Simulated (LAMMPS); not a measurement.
Interface speed of W (bcc) against its undercooled melt at 2590 K on three faces. The crystal grows into the melt on all three.

All values are model results, not measurements: classical MD, pair style eam/alloy, file W_zhou.eam.alloy, run in LAMMPS.

| face | speed |
|---|---|
| 001 | 75 ± 9 m/s |
| 110 | 83 ± 6 m/s |
| 111 | 72 ± 3 m/s |

The ± values are statistical; the model's systematic error is not in them.
